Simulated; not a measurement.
# What biaxial strain +0.59 %, plane normal [001], relaxed out of plane does to ZnS

Consider ZnS in the wurtzite structure (space group P6_3mc, No. 186; a = 3.8070 Å, c = 6.2462 Å). Axes: x lies along a and z along c of the hexagonal cell.

Modification: biaxial strain +0.59 %, plane normal [001], relaxed out of plane (Cartesian); in-plane vectors clamped, the third vector and the atoms free.

Computed with DFT with r2SCAN, PAW potentials and a 500 eV plane-wave cutoff, no spin-orbit coupling, earlier PAW set. Settings: 10×10×6 k-points, 0.05 eV Fermi–Dirac smearing.

The volume per atom grows by 0.17 Å³ (19.60 Å³ → 19.77 Å³) and the shortest interatomic distance goes up by 0.006 Å (2.334 Å → 2.340 Å). The band gap shrinks by 0.01 eV, from 2.77 eV to 2.76 eV and the gap character stays direct at Γ. The width of the top valence band shrinks by 0.05 eV to 2.13 eV and the electron mass changes from 0.18 mₑ along c, 0.21 mₑ across (at Γ) to 0.18 mₑ along c, 0.20 mₑ across (at Γ). The valence-band top at Γ (three highest levels, from the VBM) changes from 0.00, 0.00, -0.08 eV to 0.00, 0.00, -0.04 eV and the out-of-plane strain comes out as -0.34 %. The mean in-plane stress (compression positive) comes out as -0.9 GPa.

Masses are band curvatures over ±0.01 Å⁻¹ around the edge. No phonon test of stability was made.
